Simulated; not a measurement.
**Short convergence ladders for a (111) slab of Mg2Ge (cut from a parent of space group no. 225; 9 atoms in the cell)**

```xyz
9
Lattice="4.5049 0.0000 0.0000 2.2524 3.9013 0.0000 0.0000 0.0000 23.1955" Properties=species:S:1:pos:R:3 pbc="T T T"
Ge     0.0000     0.0000     7.9195
Ge     2.2524     1.3004    11.5977
Ge     4.5049     2.6009    15.2759
Mg     4.5049     2.6009     7.0000
Mg     2.2524     1.3004     8.8391
Mg     0.0000     0.0000    10.6782
Mg     4.5049     2.6009    12.5173
Mg     2.2524     1.3004    14.3564
Mg     0.0000     0.0000    16.1955
```

Base method: PBE (plane waves, PAW).

Base settings: basis.ecutwfc = 420 eV; kpoints.mp_grid.grid = 6 6 1; hamiltonian.xc = pbe; hamiltonian.pseudopotentials = {kind: paw} (the program's default PAW files); scf.occupations.method = fermi_dirac; scf.occupations.width = 0.01 eV.

The count of work is k-points × plane waves × bands × iterations; it is no time. 

**The vacuum**

The mesh stays at the base's, so the ladder's end is converged at best in this setting alone.

Only quantities that move along the ladder and can be compared are tabulated.

```tsv
vacuum between outermost atoms (Å)	free energy less the last step's (meV/atom)	largest difference of a force vector from the last step's (eV/Å)	gap on the mesh (eV)	count of work / last
3.0	-50.97	0.554	0.145	0.31
4.0	-9.27	0.166	0.112	0.34
5.0	0.88	0.023	0.150	0.36
6.0	1.57	0.013	0.259	0.44
7.0	0.94	0.010	0.344	0.41
8.0	0.47	0.005	0.406	0.44
10.0	0.09	0.001	0.420	0.49
12.0	0.01	0.000	0.421	0.54
14.0	0.00	0.000	0.421	0.59
17.0	0.00	0.000	0.421	0.67
20.0	0.00	0.000	0.421	0.75
25.0	0.00	0.000	0.421	0.87
30.0	0.00	0.000	0.421	1.0
```

Smallest vacuum between outermost atoms (Å) that holds the forces within 0.02 eV/Å of the last step, with all finer ones: 6.0, at 0.44 of the last step's count of work; the step before is off by 0.023 eV/Å.

Smallest vacuum between outermost atoms (Å) that holds the gap on the mesh within 0.05 eV of the last step, with all finer ones: 8.0, at 0.44 of the last step's count of work; the step before is off by 0.077 eV.

Smallest vacuum between outermost atoms (Å) that holds the free energy within 2 meV/atom of the last step, with all finer ones: 5.0, at 0.36 of the last step's count of work; the step before is off by 9.3 meV/atom.

**The plane-wave cutoff**

The mesh stays at the base's, so the ladder's end is converged at best in this setting alone.

Only quantities that move along the ladder and can be compared are tabulated.

```csv
basis.ecutwfc,free energy less the last step's (meV/atom),largest difference of a force vector from the last step's (eV/Å),count of work / last
210 eV,2794.46,0.043,0.16
250 eV,555.66,0.011,0.18
295 eV,72.72,0.002,0.21
355 eV,3.14,0.001,0.27
420 eV,0.55,0.000,0.35
505 eV,0.15,0.000,0.46
630 eV,0.04,0.000,0.65
840 eV,0.00,0.000,1.0
```

Coarsest basis.ecutwfc that holds the free energy within 5 meV/atom of the last step, with all finer ones: 355 eV, at 0.27 of the last step's count of work; the step before is off by 73 meV/atom.

Coarsest basis.ecutwfc that holds the forces within 0.005 eV/Å of the last step, with all finer ones: 295 eV, at 0.21 of the last step's count of work; the step before is off by 0.011 eV/Å.

**The depth of the relaxed slab**

On a (111) slab of Mg2Ge (cut from a parent of space group no. 225; 3 atoms in the cell), and deeper slabs.

In this ladder: relax = atoms; relax.f_tol = 0.02 eV/Å.

Surface energy = (E_slab − N e_bulk)/2A, with e_bulk from the bulk crystal on its finest mesh (195 k-points); errors per atom of slab and bulk, whose meshes differ, grow with N.

The mesh stays at the base's, so the ladder's end is converged at best in this setting alone.

Only quantities that move along the ladder and can be compared are tabulated.

| atoms | surface energy (J/m²) | gap on the mesh (eV) | relaxation steps |
|---|---|---|---|
| 3 | 0.622 | 0.598 | 4 |
| 6 | 0.581 | 0.699 | 4 |
| 12 | 0.583 | 0.430 | 4 |
| 15 | 0.588 | 0.358 | 4 |

Smallest size that holds the surface energy within 0.02 J/m² of the last step, with all finer ones: 6; the step before is off by 0.034 J/m².

Smallest size that holds the gap on the mesh within 0.1 eV: not settled: the last two steps still differ by 0.072 eV, over half the tolerance, so the ladder does not show it.

On the base run: the starting cell has typed, rounded lattice constants, without a prior relaxation at this level. The slab is cut from that crystal, and its faces are unrelaxed. Its lattice was rescaled by up to half a per cent. Spin polarisation is off, though cut faces can carry moments; a gap of a slab can lie between surface states.

Left out of this page: 1 run of the series outside the window shown, repeating another row's setting, or not comparable.

Keys are those of the program.
